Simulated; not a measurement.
Here is the system:

```xyz
3
Lattice="4.1915 0.0000 0.0000 -2.0957 3.6299 0.0000 0.0000 0.0000 5.9504" Properties=species:S:1:pos:R:3 pbc="T T T"
Te     1.2341     0.0000     1.9835
Te    -0.6171     1.0688     3.9669
Te     1.4787     2.5611     0.0000
```

Method: PBEsol+D3BJ with spin-orbit coupling, rigid bands (plane waves, PAW). Condition of this run: spin-orbit coupling switched on. Cell: cell and atoms relaxed with PBEsol+d3bj.

**Question.** Is this a good metal at this level?

**Answer.** No gap shows at this level, but r2SCAN opens one on the same cell, so the missing gap may be the functional's error (that test had no spin-orbit coupling). N(E_F) = 0.051 states/eV a cell at 300 K and the Drude plasma energy along the best axis is 0.67 eV, against 9 to 13 eV for Cu, Ag and Al at such levels.
